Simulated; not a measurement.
**GaP: x(As) = 0.5, 4 atoms, P-4m2**

Take GaP in the zinc blende structure (space group F-43m, No. 216; a = 5.506 Å) as the base.

The other end (x = 1) is AsP in the zinc blende structure (space group F-43m, No. 216; a hypothetical phase, not in the database extracts checked): 25.11 Å³/atom, gap zero; this end may not be an ambient phase.

The change: a fraction x = 0.5 of the Ga sites is given to As, ordered in a cell of 4 atoms (starting symmetry P-4m2) and fully relaxed.

Computed with an electronic-structure code, PBE, PAW, cutoff 420 eV, scalar-relativistic without spin-orbit coupling, earlier PAW set. Γ-centred 11×11×11 mesh, Fermi–Dirac width 0.05 eV, for the changed cell.

- Volume per atom: 20.92 Å³ (base 20.87 Å³)
- Density: 4.10 g/cm³ (base 4.01 g/cm³)
- Band gap: zero (base 1.58 eV)
- Mixing energy: +0.03 eV/atom (to 0.01 eV only: unlike meshes or grids) (against an end that may be hypothetical)
- Deviation of the volume from the linear (Vegard-type) interpolation: -9.0 %
- Mean first-shell distances: Ga–P 2.471 Å (end compound 2.384 Å), As–P 2.400 Å (end compound 2.536 Å)

These are small ordered cells, not random alloys; other orderings at the same x differ. Stability against distortions was not tested. The final runs are not spin-polarised. Under x(As) = 0.5, 4 atoms, P-4m2 the cell changed shape so far that it is another structure.
